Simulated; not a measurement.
Sc vacancy (V_Sc) in Al3Sc (Pm-3m) (start: the Sc site; 32-site cell, 5×5×5 Γ-centred sampling), charge 0. All values below come from PBE, PAW (plane waves to 420 eV).

```
Property                                  Result
--------------------------------  --------------
total energy of the defect cell   -27862.8774 eV
total energy of the perfect cell  -30001.0588 eV
μ(Sc) in hcp Sc, atoms added −1    -2135.8089 eV
Δμ(Sc), Al-rich                        -1.812 eV
```

Question: Work out the formation energy.

Answer: E_f = E(defect) − E(perfect) − Σ n μ = 2138.181 − (2137.621) = 0.56 eV.
